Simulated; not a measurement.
Start of a relaxation of BP-ML on MoS2 (MoS2 trigonal-prismatic (1H); BP-ML is planar boron phosphide; BP-ML a predicted or substrate-bound sheet, here free; layers strained to one cell):

```yaml
crystal:
  lattice:
    - [3.15398, 0.00000, 0.00000]
    - [-1.57699, 2.73143, 0.00000]
    - [0.00000, 0.00000, 24.47000]
  atoms:
    - { symbol: S, position: [0.66667, 0.33333, 0.36780] }
    - { symbol: Mo, position: [0.33333, 0.66667, 0.43155] }
    - { symbol: S, position: [0.66667, 0.33333, 0.49530] }
    - { symbol: B, position: [0.00000, 0.00000, 0.63220] }
    - { symbol: P, position: [0.33333, 0.66667, 0.63220] }
```

Level of theory: PBE+D3(BJ) (plane waves to 420 eV, PAW). No spin–orbit coupling; the runs are not spin-polarised. Its k-point mesh 12×12×1, Fermi–Dirac width 0.01 eV. A dipole correction is on.

Held fixed: the whole cell; free forces relaxed under 0.012 eV/Å.

### Question
What does it relax into, and how much energy is released?

### Answer
The energy falls by 0.007 eV, and the end has space group P3m1, which the start had and the run cannot lower; the largest move of an atom within the cell is 0.103 Å (P5).

```yaml
crystal:
  lattice:
    - [3.15398, 0.00000, 0.00000]
    - [-1.57699, 2.73143, 0.00000]
    - [0.00000, 0.00000, 24.47000]
  atoms:
    - { symbol: S, position: [0.66667, 0.33333, 0.37013] }
    - { symbol: Mo, position: [0.33333, 0.66667, 0.43417] }
    - { symbol: S, position: [0.66667, 0.33333, 0.49820] }
    - { symbol: B, position: [0.00000, 0.00000, 0.62854] }
    - { symbol: P, position: [0.33333, 0.66667, 0.62801] }
```
